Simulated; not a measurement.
Results of PBEsol+SOC (plane waves, PAW) for rock-salt LaN.

The input as run:

Input:
```yaml
crystal:
  lattice:
    - [0.0, 2.6428565974, 2.6428565974]
    - [2.6428565974, 0.0, 2.6428565974]
    - [2.6428565974, 2.6428565974, 0.0]
  atoms:
    - { symbol: La, position: [0.0, 0.0, 0.0] }
    - { symbol: N, position: [0.5, 0.5, 0.5] }
basis:
  ecutwfc: 520
  ecutrho_ratio: 4
  xc_grid: 2
kpoints:
  mp_grid: { grid: [12, 12, 12] }
hamiltonian:
  xc: pbesol
  dispersion: none
  pseudopotentials: { kind: paw }
scf:
  occupations: { method: fermi_dirac, width: 0.01 }
  convergence: { dr2_threshold: 0.0000000002 }
output:
  forces: true
  stress: true
  eigenvalues: true
magnetization:
  noncollinear: true
  spin_orbit: true
```

Output (set-up and result lines):

```
Crystal: 2 atoms, lattice volume = 36.919 Å³
Basis set: ecut = 520 eV, 965 PW (Γ), exchange–correlation on 60×60×60 points (8 copies of the dense FFT grid, shifted against one another)
Bands: 24, of which v1, the nominal top of the filled ones, is band 16 counted from 1 (15 counted from 0)
Symmetry: 48 space group operations + 48 with time reversal
k-points: 72 of 1728
Initial density: superposition of atomic densities (chi_scale 0.1, normalization cell, long waves kept (reshape's long-wave potential 0.00 eV rms))
Functional: x = pbesol(κ = 0.804, μ = 0.12345679012345678), c = pbesol(β = 0.046)
SCF 1 converged in 9 iterations: F = -6547.693354 eV  dr2 = 1.59e-12
SCF converged after 9 iterations
Free energy (F): -6547.693354 eV
Internal energy: -6547.693241 eV  (E = F + TS)
E sigma→0 (E₀):  -6547.693298 eV
Fermi energy:    11.645582 eV
--- Forces (eV/Å), atoms counted from 1 ---
  atom   1  La     0.00000000    -0.00000000    -0.00000000
  atom   2  N      0.00000000    -0.00000000    -0.00000000
--- Stress (GPa, compression-positive) ---
       -2.548225      -0.000000       0.000000
       -0.000000      -2.548225      -0.000000
       -0.000000      -0.000000      -2.548225
  P = ⅓ Tr σ = -2.5482 GPa (-25.482 kbar)
```

The cell is one volume of an energy–volume scan, off the minimum.

The PAW data were made under PBE.

It cost about 15 core-seconds (a rough figure) of CPU time.
